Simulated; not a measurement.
# BeTe/CdS zinc blende (001) superlattice Be7Cd5S6Te6 on BeTe, with like interfaces (CdS held in this type, which need not be the stable form)

A (001) superlattice of 6 double layers of BeTe and 6 of CdS (both in the zinc blende type), in-plane lattice that of BeTe; the first cation plane of CdS is replaced by that of BeTe, so both interfaces are alike; the cell holds Be7Te6S6Cd5 (CdS held in this type, which need not be the stable form). Offsets are the edge of CdS less that of BeTe.

Methods: PBE (plane waves to 420 eV, PAW); HSE06 (plane waves to 420 eV, PAW). Geometries and values that name no level are of the first. Spin–orbit coupling is left out; with elements this heavy it can move edges by tenths of an eV. Its k-point mesh 6×6×1, Fermi–Dirac width 0.01 eV. HSE06 ran on meshes of its own (5×5×4, 5×5×3); its edges and gaps are taken over the mesh and over extra points off it, mostly where PBE has its edges.

- period = 34.79 Å
- in-plane lattice vector = 4.005 Å
- strain of bulk CdS held on this lattice, in plane and along the normal = -4.41 %, then +5.99 %
- PBE gap of the superlattice over the mesh and listed points off it = 0.74 eV
- valence offset, CdS less BeTe (PBE) = -0.85 eV
- conduction offset, CdS less BeTe (PBE) = -1.91 eV
- alignment (PBE) = type II (staggered)
- valence offset, CdS less BeTe (HSE06 edges on the PBE line-up) = -1.04 eV
- conduction offset, CdS less BeTe (HSE06 edges on the PBE line-up) = -1.77 eV
- alignment (HSE06 edges on the PBE line-up) = type II (staggered)

```xyz
24
Lattice="4.0051 0.0000 0.0000 0.0000 4.0051 0.0000 0.0000 0.0000 34.7856" Properties=species:S:1:pos:R:3 pbc="T T T"
Be     0.0000     0.0000    -0.1144
Te     2.0026     0.0000     1.3037
Be     2.0026     2.0026     2.7122
Te     0.0000     2.0026     4.1285
Be     0.0000     0.0000     5.5434
Te     2.0026     0.0000     6.9584
Be     2.0026     2.0026     8.3736
Te     0.0000     2.0026     9.7888
Be     0.0000     0.0000    11.2039
Te     2.0026     0.0000    12.6188
Be     2.0026     2.0026    14.0350
Te     0.0000     2.0026    15.4436
Be     0.0000     0.0000    16.8617
S      2.0026     0.0000    17.8906
Cd     2.0026     2.0026    19.4846
S      0.0000     2.0026    21.0550
Cd     0.0000     0.0000    22.6258
S      2.0026     0.0000    24.1960
Cd     2.0026     2.0026    25.7664
S      0.0000     2.0026    27.3368
Cd     0.0000     0.0000    28.9070
S      2.0026     0.0000    30.4779
Cd     2.0026     2.0026    32.0482
S      0.0000     2.0026    33.6422
```
